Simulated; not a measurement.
## Step by step: formation energy of Nb2SiN (P6₃/mmc) from the elements

We look at the formation energy of Nb2SiN (P6₃/mmc) from the elements. Reaction: Si (diamond) + 2 Nb (bcc) + 1/2 N2 (gas) → Nb2SiN (P6₃/mmc). Negative: the products are lower in energy. The value is per atom of the solid.

Nb2SiN (P6₃/mmc), 8 atoms in the cell; this is a structure built by hand that this text hasn't matched to a measured one; spin state with PBE: run without spin. Conventional cell: a = 3.231 Å, b = 3.231 Å, c = 12.213 Å, α = 90.00°, β = 90.00°, γ = 120.00°.

The program with PAW potentials; structures come from PBE relaxations, nuclei static, no net charge. The program runs with its default PAW set. Other levels take these structures. The lattices are those relaxed with PBE, so at other levels the solids can be strained, which adds to the spread. No dispersion term is included in either column. No Hubbard U is applied.

Total energies of the cells in eV, at zero smearing width. They compare only within one column; the weights balance every element.

```
cell              atoms  weight           PBE        PBEsol
----------------  -----  ------  ------------  ------------
Nb2SiN (P6₃/mmc)      8      +1  -20254.44689  -19988.41141
Si (diamond)          2      −1   -1271.61962   -1242.97967
Nb (bcc)              1      −4   -4552.28421   -4495.44105
N2 (gas)              2      −1    -768.02626    -756.94351
```

PBE: (-20254.44689) − (-1271.61962) − 4 × (-4552.28421) − (-768.02626) = -5.664 eV; dividing by 8 atoms gives -0.71 eV/atom.

PBEsol: (-19988.41141) − (-1242.97967) − 4 × (-4495.44105) − (-756.94351) = -6.724 eV; dividing by 8 atoms gives -0.84 eV/atom.

What follows from the PBE value: A formula unit of Nb2SiN has 4 atoms, so it forms with -0.7080 × 4 = -2.832 eV, or -273.2 kJ/mol at 96.485 kJ/mol per eV.
